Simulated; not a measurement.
**Input and output of a self-consistent single point for Tc₃Sn (P-6m2, 4 atoms in the cell) (unnamed code)**

Method of the run: PBEsol, PAW files (plane waves; the unnamed code).

This input was run:

Unnamed-code input:
```yaml
crystal:
  lattice:
    - [2.88246400, 0.00000000, 0.00000000]
    - [-1.44123200, 2.49628700, 0.00000000]
    - [0.00000000, 0.00000000, 8.45991800]
  atoms:
    - { symbol: Tc, position_ang: [0.00000000, 0.00000000, 4.22995900] }
    - { symbol: Tc, position_ang: [-0.00000144, 1.66419217, 2.21463733] }
    - { symbol: Tc, position_ang: [-0.00000144, 1.66419217, 6.24528067] }
    - { symbol: Sn, position_ang: [0.00000000, 0.00000000, 0.00000000] }
kpoints:
  mp_grid: { grid: [12, 12, 4] }
hamiltonian:
  xc: pbesol
  pseudopotentials: { paw: { folder: ./paw }, kind: paw }
scf:
  occupations: { method: fermi_dirac, width: 0.05 eV }
output:
  forces: true
  eigenvalues: true
  stress: true
```

Log, with long lists cut:

```
WARN the atoms were moved onto the symmetric positions of the space group found under crystal.symmetry.tolerance 1.0e-5 (fractional …
WARN basis.ecutwfc = 500 eV, the default
WARN dft: RAYON_NUM_THREADS=1 ignored (pool sized by the plan → 1); use --threads N
Pseudopotentials: kind: paw
Pseudopotential: Tc, paw, valence charge 15
Pseudopotential: Sn, paw, valence charge 14
Crystal: 4 atoms, lattice volume = 60.873 Å³
Basis set: ecut = 500 eV, 1543 PW (Γ), exchange–correlation on 48×48×128 points (8 copies of the dense FFT grid, shifted against one another)
Bands: 36, of which v1, the nominal top of the filled ones, is band 30 counted from 1 (29 counted from 0)
Symmetry: 12 space group operations
Space group: P-6m2 (ITA 187), of the structure as read, at distance tolerance 3.9e-5 Å
k-points: 57 of 576 (time reversal used)
PAW frozen core: Tc, regenerated for the run's functional, and the local potential with it
PAW frozen core: Sn, regenerated for the run's functional, and the local potential with it
Initial density: superposition of atomic densities (chi_scale 0.1, normalization cell, long waves kept (reshape's long-wave potential 0.09 eV rms))
Initial wavefunctions: pseudopotential atomic-orbital guess
Eigensolver: davidson
Functional: x = pbesol(κ = 0.804, μ = 0.12345679012345678), c = pbesol(β = 0.046)
SCF iter   1: F=—  HF=-21964.617731 eV  |F-HF|=—  |Δ(HF+E_count)|=         —  Δρ=5.82e-2  dr2=1.90e1  ethr=3.10e-3  ⟨swp⟩=6.4  Hψ=7398  notcnv=0
all-band conjugate gradients solve this SCF's bands
preconditioner: auto → Kerker (q_TF=auto, 2.714 Å⁻¹)
SCF iter   2: F=—  HF=-21963.364180 eV  |F-HF|=—  |Δ(HF+E_count)|=    1.25e0  Δρ=3.88e-2  dr2=9.83e0  ethr=3.10e-3  ⟨swp⟩=2.2  Hψ=3016  notcnv=0  defer=36
SCF iter   3: F=—  HF=-21962.157098 eV  |F-HF|=—  |Δ(HF+E_count)|=    1.21e0  Δρ=9.84e-3  dr2=1.71e-1  ethr=3.10e-3  ⟨swp⟩=3.0  Hψ=3555  notcnv=0  defer=36
SCF iter   4: F=—  HF=-21962.129260 eV  |F-HF|=—  |Δ(HF+E_count)|=   2.78e-2  Δρ=3.06e-3  dr2=8.26e-3  ethr=2.89e-4  ⟨swp⟩=2.5  Hψ=2902  notcnv=0  defer=27
SCF iter   5: F=—  HF=-21962.127436 eV  |F-HF|=—  |Δ(HF+E_count)|=   1.82e-3  Δρ=6.18e-4  dr2=6.78e-4  ethr=1.40e-5  ⟨swp⟩=2.0  Hψ=2591  notcnv=0  defer=27
SCF iter   6: F=—  HF=-21962.127346 eV  |F-HF|=—  |Δ(HF+E_count)|=   9.03e-5  Δρ=1.57e-4  dr2=2.68e-5  ethr=1.15e-6  ⟨swp⟩=2.0  Hψ=2663  notcnv=0  defer=27
SCF iter   7: F=—  HF=-21962.127338 eV  |F-HF|=—  |Δ(HF+E_count)|=   8.11e-6  Δρ=2.99e-5  dr2=9.54e-7  ethr=4.55e-8  ⟨swp⟩=2.2  Hψ=2544  notcnv=0  defer=27
SCF iter   8: F=-21962.127338 eV  HF=-21962.127338 eV  |F-HF|=2.58e-8  |Δ(HF+E_count)|=   1.80e-7  Δρ=5.74e-6  dr2=3.60e-8  ethr=1.69e-10  ⟨swp⟩=8.4  Hψ=9286  notcnv=0
SCF 1 converged in 8 iterations: F = -21962.127338 eV  dr2 = 3.60e-8
SCF converged after 8 iterations
Free energy (F): -21962.127338 eV
Harris-Foulkes:  -21962.127338 eV  (|F-HF|=2.58e-8)
Internal energy: -21962.092105 eV  (E = F + TS)
E sigma→0 (E₀):  -21962.109721 eV
Entropy (-TS):   -0.035233 eV (-8.808 meV/atom)
Fermi energy:    21.145840 eV
--- Per-component energies (eV) ---
  E_band       = -150.171292
  E_kinetic    = 2046.557908
  E_local      = -4400.897135  (includes V_loc(G=0)·N_el)
  E_nonlocal   = 1013.481612
  E_hartree    = 1424.107821
  E_xc         = -841.353105
  E_vxc        = -966.560267  (∫ρ·V_xc dr)
  E_paw        = -13956.118503  (= ΣΔE_a)
  E_vpaw       = -690.967209  (= ΣTr[D̂ρ^β])
  E_aug_tail   = 0.000065  (compensation charges beyond the density's cutoff)
  E_ewald      = -7248.836140
  E_core_change = 0.965373  (= ΣΔE_core)
  E_smearing   = -0.035233  (= −TS)
  E_closure    = -0.000000  (closes the sum)
  Σ components = -21962.127338   (vs F -21962.127338, Δ=0.00e0)
--- Forces (eV/Å), atoms counted from 1 ---
  atom   1  Tc    -0.00000000    -0.00000000     0.00000000
  atom   2  Tc     0.00000000    -0.00000000    -0.15328980
  atom   3  Tc     0.00000000    -0.00000000     0.15328980
  atom   4  Sn     0.00000000     0.00000000     0.00000000
  max |Σ_I F_I| component: 7.40e-17 eV/Å
--- Stress (GPa, compression-positive) ---
        4.607957       0.000000      -0.000000
        0.000000       4.607957       0.000000
       -0.000000       0.000000       5.662882
  P = ⅓ Tr σ = 4.9596 GPa (49.596 kbar)
  The stress holds the Pulay correction. Without it, at fixed plane waves, as pw.x and ABINIT print it: P = 4.9416 GPa
--- Band table (eV; the first three rows and the last of 57) ---
  k-point 0: bands = ["-45.6327", "-45.4235", "-45.3444", "-18.1737", "-17.5616", "-17.3964", "-17.3964", "-17.2191", "-17.2191", "-17.1354", "-17.1354", "-17.0274", "-1.0499", "-1.0499", "-0.9865", "-0.5762", "-0.5762", "8.2486", "14.4319", [...]
  k-point 1: bands = ["-45.6326", "-45.4236", "-45.3443", "-18.1750", "-17.5584", "-17.3964", "-17.3964", "-17.2190", "-17.2190", "-17.1354", "-17.1354", "-17.0294", "-1.0499", "-1.0499", "-0.9864", "-0.5762", "-0.5762", "8.2618", "13.9583", [...]
  k-point 2: bands = ["-45.6326", "-45.4236", "-45.3443", "-18.1763", "-17.5551", "-17.3965", "-17.3965", "-17.2190", "-17.2190", "-17.1354", "-17.1354", "-17.0314", "-1.0499", "-1.0499", "-0.9864", "-0.5762", "-0.5762", "8.2752", "13.6987", [...]
  k-point 56: bands = ["-45.4689", "-45.3363", "-45.3359", "-18.0069", "-18.0047", "-17.9141", "-17.6373", "-17.6311", "-17.4583", "-17.4317", "-17.2064", "-17.1660", "-0.8465", "-0.8336", "-0.8118", "-0.8015", "-0.5700", "15.1794", "15.9882", [...]
```

The run converged in 8 iterations.

The starting cell comes from a database of computed structures (which also holds hypothetical and non-ambient phases and stackings), without a prior relaxation at this level. Its lattice was rescaled by a random factor within 2.5 % of one. Spin polarisation is off. With a pressure of about 5 GPa the cell is away from its equilibrium volume at this level. The unnamed code's pressure includes its estimate of the finite-basis (Pulay) stress.
